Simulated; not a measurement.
# Co3Si (P6_3/mmc): band-structure transport figures

Input:

```
CELL_PARAMETERS angstrom
      4.88900     0.00000     0.00000
     -2.44450     4.23399     0.00000
      0.00000     0.00000     3.90460
ATOMIC_POSITIONS crystal
  Co 0.16649 0.33299 0.75000
  Co 0.83351 0.66701 0.25000
  Co 0.83351 0.16649 0.25000
  Co 0.16649 0.83351 0.75000
  Co 0.66701 0.83351 0.75000
  Co 0.33299 0.16649 0.25000
  Si 0.66667 0.33333 0.75000
  Si 0.33333 0.66667 0.25000
```

Calculation: PBEsol, rigid bands (plane waves, PAW, scalar-relativistic). How the cell was made: cell and atoms relaxed with PBEsol.

```yaml
density of states at the Fermi level: 10.3 states/(eV·cell), both spins
bare Sommerfeld coefficient: 3.0 mJ/(mol of atoms·K²)
drude_plasma_energy: 2.6 (x), 2.6 (y), 4.0 (z) eV
root-mean-square Fermi velocity: 1.7e5 m/s
resistivity times τ: 74 (x), 74 (y), 30 (z) ×10⁻²² Ω·m·s
```

A metal at this level (no band gap); rigid bands, thermally averaged at 300 K, both spins. Spin-orbit coupling is left out. τ is one relaxation time for all states.

Computed structure, not matched to a measured one here, so possibly hypothetical: Co3Si (P6_3/mmc). Run without spin polarization: a ferromagnetic state may lie lower for so cobalt-rich a compound, and would change all of these figures.
